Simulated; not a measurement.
For Rh (Fm-3m), PBEsol, DFPT electron-phonon coupling, linearised Boltzmann equation run with an electronic-structure code gives a transport coupling λ_tr = 0.401 and a Drude plasma energy ħω_p = 10.09 eV.

Question: Estimate the resistivity at 300 K from the high-temperature formula ρ = 2π λ_tr k_B T / (ħ ε₀ ω_p²), and say how the full Boltzmann solution compares.

Answer: The scattering rate is 1/τ = 2π λ_tr k_B T/ħ = 9.90e13 s⁻¹ and ω_p = 1.53e16 s⁻¹, so ρ ≈ 4.76 μΩ·cm. The Boltzmann solution gives 4.33 μΩ·cm, 0.91 times the estimate.

A metal at this level (no band gap). Only scattering by harmonic phonons is included (no impurities, grain boundaries, electron-electron scattering or thermal expansion). Spin-orbit coupling is left out. Halving the electron mesh (36x36x36) moves the resistivity by about 5 % at 300 K, the coupling by up to 2 %. Smearing 0.20 eV; phonons on a 6x6x6 q mesh, which this run doesn't test.
